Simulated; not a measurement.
## VPbO3: element substitutions

Consider VPbO$_{3}$ (space group P4mm, No. 99; ferromagnetic).

```
VPbO3
1.0
    3.75111     0.00000     0.00000
    0.00000     3.75111     0.00000
    0.00000     0.00000     4.73230
V Pb O
1 1 3
Cartesian
  0.00000   0.00000   2.68571
  1.87556   1.87556   0.03501
  0.00000   0.00000   1.02563
  0.00000   1.87556   3.26511
  1.87556   0.00000   3.26511
```

Each row replaces one element on all its sites; cell and atoms are relaxed.

Calculations: DFT with PBEsol, PAW potentials and a 420 eV plane-wave cutoff, no SOC.

```json
[
 {"variant": "base", "largest site moment": "0.67 μB", "volume per atom": "13.32 Å³"},
 {"variant": "Pb → Re", "largest site moment": "0.69 μB", "volume per atom": "10.24 Å³"},
 {"variant": "O → Se", "largest site moment": "___", "volume per atom": "___"},
 {"variant": "Pb → Si", "largest site moment": "0.66 μB", "volume per atom": "12.00 Å³"}
]
```

Q: Complete the table.

A: 
- O → Se, largest site moment: 1.08 μB
- O → Se, volume per atom: 25.73 Å³

The magnetic state is the one reached from the starting moments; the real material's order can differ, and small cells can't hold many antiferromagnetic ones. Stability against distortions was not tested. As relaxed here, VReO3, VPbSe3 and VSiO3 are hypothetical phases, not in the database extracts checked. No Hubbard U is applied, and correlation can decide whether such a compound is a metal.
